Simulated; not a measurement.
Functionals compared on the unreconstructed (111) surface of fcc Al (2x2 cell), in the program (plane waves, PAW). The structure was relaxed with PBE; the other rows are single points on it. Cutoff 420 eV (500 eV for r2SCAN).

Model: 16-atom slab, 7.0 Å thick at the start (thin: gaps and levels are the slab's own), 6x6x1 mesh, Fermi-Dirac 0.1 eV, dipole correction, 8 atoms held, the rest relaxed; symmetry of the start imposed; no spin, no spin-orbit, no U. These notes are the PBE run's.

```tsv
functional	work function of the top face (eV)	rough cost of the single point
PBE	4.03	–
RPBE	3.96	about 13 core-seconds (a rough figure)
r2SCAN	___	very roughly 30 core-seconds
```

Question: What belongs in the gaps?

Answer: 
- r2SCAN, work function of the top face (eV): 4.08

The program is a code for electronic structure.
